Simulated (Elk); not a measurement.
# Converging the k-point mesh: Yb (Fm-3m, 1 atom in the cell)

```yaml
crystal:
  lattice:
    - [0.00000, 2.75370, 2.75370]
    - [2.75370, 0.00000, 2.75370]
    - [2.75370, 2.75370, 0.00000]
  atoms:
    - { symbol: Yb, position: [0.00000, 0.00000, 0.00000] }
```

Method of the run: PBE, all-electron FP-LAPW, Elk's shipped species files, APW+lo basis with extra local orbitals (Elk).

Base settings: xctype = 20; rgkmax = 8; stype = 3; swidth = 0.00367493 Ha; ngridk = 10 10 10; gmaxvr = 16 1/bohr; nxlo = 2; lorbcnd = true; lmaxi = 3.

Only quantities that move along the ladder and can be compared are tabulated.

The starting cell has typed, rounded lattice constants, without a prior relaxation at this level. Its lattice was rescaled by up to half a per cent. Spin polarisation is off. Values depend on the basis (sphere radii, cutoffs, local orbitals), which need not be converged.

| ngridk | free energy less the last step's (meV/atom) |
|---|---|
| 2 2 2 | -53.91 |
| 3 3 3 | 130.47 |
| 4 4 4 | -32.80 |
| 5 5 5 | -14.48 |
| 6 6 6 | 14.40 |
| 7 7 7 | -1.43 |
| 8 8 8 | -3.13 |
| 10 10 10 | 1.02 |
| 11 11 11 | -0.33 |
| 13 13 13 | -0.15 |
| 20 20 20 | 0.37 |
| 22 22 22 | 0.00 |

Coarsest ngridk that holds the free energy within 2 meV/atom of the last step, with all finer ones: 10 10 10; the step before is off by 3.1 meV/atom.
